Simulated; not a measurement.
Seebeck coefficient (μV/K, mean over directions) of p-type CdSe (F-43m) against carrier density, the program with PBEsol with spin-orbit coupling, rigid bands. Computed gap 0.36 eV; densities at which minority carriers matter at this gap, or further valleys turn the trend, are left out. Conductivity mass 0.76 mₑ (harmonic mean over directions), N_v = 2.8e19 cm⁻³ at 300 K.

```csv
hole density,300 K,500 K
3e18 cm⁻³,406,481
1e19 cm⁻³,?,379
3e19 cm⁻³,217,287
1e20 cm⁻³,133,195
3e20 cm⁻³,78,126
1e21 cm⁻³,?,80
```

Fill in the missing entries.


- 1e19 cm⁻³, 300 K: 305
- 1e21 cm⁻³, 300 K: 48

Rigid bands with a gap fixed in temperature, one relaxation time for all states, no polarons or phonon drag, and whether or not such doping can be reached.
